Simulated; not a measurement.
The parent structure is SiC in the zinc blende structure (space group F-43m, No. 216).

```
CELL_PARAMETERS angstrom
      0.00000     2.18988     2.18988
      2.18988     0.00000     2.18988
      2.18988     2.18988     0.00000
ATOMIC_POSITIONS crystal
  Si 0.00000 0.00000 0.00000
  C  0.25000 0.25000 0.25000
```

Cartesian axes are those of the cell as printed.

All numbers come from PBE, PAW, 420 eV (no spin-orbit coupling).

Strains are applied to the cell and any free atomic positions relax.

One change was made to it. Results:

| quantity | base | after |
|---|---|---|
| shortest interatomic distance | 1.896 Å | 1.893 Å |
| energy relative to the base (free energy F) | 0 meV/atom | +0.3 meV/atom |
| band gap | 1.37 eV | 1.32 eV |

Q: Name the change that was made.
(A) uniaxial strain ε_zz = +1.50 %
(B) uniaxial strain ε_zz = −0.50 %
(C) uniaxial strain ε_zz = −1.50 %
(D) uniaxial strain ε_zz = +2.50 %

A: B, uniaxial strain ε_zz = −0.50 %. For comparison, the energy relative to the base in the other runs: uniaxial strain ε_zz = +1.50 % gives +2.8 meV/atom; uniaxial strain ε_zz = +2.50 % gives +7.8 meV/atom; uniaxial strain ε_zz = −1.50 % gives +2.8 meV/atom.

Stability against distortions was not tested.
